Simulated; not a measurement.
A periodic model of molten Ge12Sb12Se36: The frame is taken from the liquid, at a set temperature of 1300 K (mean kinetic temperature of the stretch 1308 K), run with the CHGNet potential and a short-range wall. The volume is set by the preparation, not predicted. It is a model cell: composition and starting density were chosen by hand, and all elements were melted together. Levels lie close to the Fermi energy in this frame, and no moments were tried. The stretch lasted under a few ps.

```xyz
60
Lattice="12.1102 0.0000 0.0000 0.0000 12.1102 0.0000 0.0000 0.0000 12.1102" Properties=species:S:1:pos:R:3 pbc="T T T"
Ge     6.5315     6.8702    10.1719
Ge     3.5267     7.1153     1.2114
Ge    11.9350     5.1137     9.4169
Ge     8.0900     2.9514     1.9419
Ge     8.3675     2.5146     6.7324
Ge    11.8457     1.7596    11.2893
Ge     8.4848    11.1681     4.8248
Ge     2.6684     6.9638     5.1543
Ge     1.7109     8.6800    11.1600
Ge     8.2110    11.7916     8.6427
Ge     4.1521     3.0326     9.9994
Ge     5.2007     9.6184     1.3049
Sb     0.6763     1.8412     2.8733
Sb     5.6826     4.7625     5.8552
Sb    12.0726     2.0350     6.9075
Sb     6.5961     1.8178    12.0495
Sb     8.7172     8.1227     5.3986
Sb    12.0810     8.8299     7.1733
Sb     8.8297    10.1281    11.4083
Sb     2.6512    11.3643     6.1496
Sb    11.3616     7.2147     0.0252
Sb    11.9142     5.9840     4.2295
Sb     4.4915     0.3372     8.9715
Sb     7.3670     7.1776     0.6768
Se     3.6462     0.6001     4.1009
Se     6.5792     2.6086     8.2406
Se     9.3043     1.1962     0.5640
Se     7.2708     1.2533     4.6911
Se     1.8189     4.7565     6.4881
Se     6.7308     7.5714     3.9511
Se     3.8680     8.4806     6.8010
Se     4.9267     1.8690     2.0579
Se     1.6530     8.3942     1.7327
Se    10.6661    11.6242     5.6008
Se     9.2865     7.6347    10.3322
Se     2.3136    11.3788    10.7628
Se     2.2375     2.2454     8.5916
Se    11.4290    10.0203    11.6469
Se     6.4559    11.0608    10.1453
Se     6.5133     4.5095     0.7094
Se    10.2338     9.9900     8.7396
Se    10.6305     0.2236     2.2492
Se     7.0694    10.9527     2.0122
Se     4.1764     5.4698     3.5059
Se     4.0948     5.1572     9.0532
Se     1.9046     5.6756    11.4209
Se     3.3716    10.8510     2.2798
Se     2.0608     3.3089    11.3578
Se    10.7018     3.9618    11.1078
Se     1.6228     7.3015     8.9544
Se    11.4570     3.9176     2.6316
Se     4.3514     8.0934    11.0174
Se     9.3342     7.2834     2.7698
Se     6.0581     7.0036     7.1086
Se    10.5731     6.2912     6.9587
Se     8.5257     4.1488     5.0709
Se     1.8761     2.7301     5.2922
Se     1.2309     9.8930     4.9625
Se     5.3755    10.5687     7.2235
Se    11.2637     0.5576     9.0387
```

The numbers are results of PBE-D3(BJ), scalar-relativistic without spin-orbit coupling, PAW (unnamed code default set, large-core Se) (plane waves to 420 eV), not measurements. Sampling: one k-point at (1/4, 1/4, 1/4); Fermi-Dirac width 0.1 eV; no spin polarisation. One k-point is coarse where levels lie close to the Fermi energy, as here: forces can move by some tenths of an eV/Å on a denser mesh.

Problem. What static pressure (without the ions' kinetic part) does the frame have on this sampling and cutoff?

Solution. -0.57 GPa

Problem. Which atoms bear the largest forces, and how large is the r.m.s. force component?

Solution. Sb20 (2.43 eV/Å along [0.52, 0.60, 0.60]), Se58 (2.38 eV/Å along [-0.38, -0.57, -0.73]), Sb15 (2.00 eV/Å along [-0.85, -0.35, 0.39]), Sb16 (1.90 eV/Å along [-0.96, -0.25, -0.09]), Ge4 (1.84 eV/Å along [0.03, 0.32, 0.95]), Ge2 (1.81 eV/Å along [0.60, -0.80, -0.04]), Ge5 (1.80 eV/Å along [0.52, -0.82, -0.24]), Ge9 (1.69 eV/Å along [0.26, 0.88, -0.40]). The r.m.s. component is 0.67 eV/Å.
